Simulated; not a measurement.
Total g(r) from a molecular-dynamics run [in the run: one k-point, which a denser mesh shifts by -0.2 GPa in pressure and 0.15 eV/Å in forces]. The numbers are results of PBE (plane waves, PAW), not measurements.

(r (Å), g(r)): (1.02, 0.00); (1.14, 0.00); (1.26, 0.00); (1.38, 0.00); (1.50, 0.00); (1.62, 0.00); (1.74, 0.00); (1.86, 0.00); (1.98, 0.79); (2.10, 6.26); (2.22, 1.31); (2.34, 0.01); (2.46, 0.00); (2.58, 0.00); (2.70, 0.00); (2.82, 0.41); (2.94, 5.00); (3.06, 2.87); (3.18, 0.09); (3.30, 0.00); (3.42, 0.01); (3.54, 0.81); (3.66, 2.42); (3.78, 0.49); (3.90, 0.01); (4.02, 0.04); (4.14, 0.81)

### Question
Which system gave this curve?
A) TiN (rock salt; ideal stoichiometry), crystal, 290 K, 9.7 GPa
B) Ta (bcc), crystal, 289 K
C) GaN (wurtzite), crystal, 1894 K (so hot that an open crystal may lose its volatile element)
D) InP (zinc blende), crystal, 680 K

### Answer
A, TiN (rock salt; ideal stoichiometry), crystal, 290 K, 9.7 GPa
